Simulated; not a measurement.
Consider interstitial Cu in zinc-blende ZnS, charge state +1. These are PBE, PAW (plane waves to 420 eV) values and carry that method's errors.

Cell of 64 host sites held at the relaxed PBE lattice; the Γ point alone; Fermi-Dirac width 0.01 eV, spin-restricted; finite-size errors left in. Static, classical nuclei. The charge state is imposed; whether it is stable for some Fermi level was not computed. Sites that were not tried may lie lower.

Barriers: single points on a 2×2×2 k-point mesh shifted by half a step at the bands' geometries.

The step: Cu moves alone to another site; the atom moves 3.83 Å along (0.00, -0.50, -0.50) of the unit cell; the moving atom starts with neighbours 4 S at 2.38; 6 Zn at 2.81 Å and ends with 3 S at 2.38, S at 2.39; 3 Zn at 2.80, 3 Zn at 2.82 Å.

### Question
What migration barrier of this step does PBE, PAW give?

### Answer
0.47 eV, the same both ways. At the saddle the moving atom has neighbours S at 2.43, 2 S at 2.71, 2 S at 2.72, S at 3.01; 2 Zn at 2.46, Zn at 2.61, Zn at 2.63 Å. The saddle point's order was not checked, and it lies on a symmetry element of the cell, where a band can be held.
